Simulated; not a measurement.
The parent structure is BaTiO$_{3}$ in the cubic perovskite structure (space group Pm-3m, No. 221; a = 4.019 Å).

One thing is altered: every lattice vector is shortened by 3.81 %; the atoms relax in the strained cell.

Levels (PAW): PBE (420 eV, no spin-orbit coupling); HSE06 (420 eV, without spin-orbit coupling).

The geometry is relaxed with PBE.

* **PBE band gap**: 2.00 eV

With HSE06 at the same geometry, the band gap grows by 1.433 eV, from 2.00 eV to 3.44 eV.

Single points use the geometry relaxed with PBE. Whether these cells are dynamically stable was not tested. The final runs are not spin-polarised. Many cubic perovskites are stable only at high temperature; tilts and polar distortions were not tested. This is not the structure that BaTiO3 has at room temperature and ambient pressure.
